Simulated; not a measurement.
A geometry from early in the relaxation of a constructed model of the (111) surface of fcc Ag, a pseudomorphic layer of Sn in the other hollow (bottom of the slab: a bare face, its two planes held).

```
CELL_PARAMETERS angstrom
      2.93338     0.00000     0.00000
     -1.46669     2.54038     0.00000
      0.00000     0.00000    30.50000
ATOMIC_POSITIONS crystal
  Ag 0.33333 0.66667 0.26388
  Ag 0.66667 0.33333 0.34241
  Ag 0.00000 0.00000 0.42030
  Ag 0.33333 0.66667 0.49844
  Ag 0.66667 0.33333 0.57633
  Ag 0.00000 0.00000 0.65469
  Sn 0.66667 0.33333 0.74239
```

Set-up: 7 atoms, 14.4 Å thick at the start with caps and adatoms; mesh 15x15x1; 0.1 eV smearing; dipole correction on; one frame; start symmetry kept, larger cells not searched; no spin, no spin-orbit, no U.

Problem. Which of the free atoms feel forces over three tenths of the largest in PBE, and what are they? Held atoms (counted from 1): 1, 2.

Solution. 

```tsv
atom	Fx (eV/Å)	Fy	Fz
Ag6	0.00	0.00	0.17
Sn7	0.00	0.00	-0.14
```
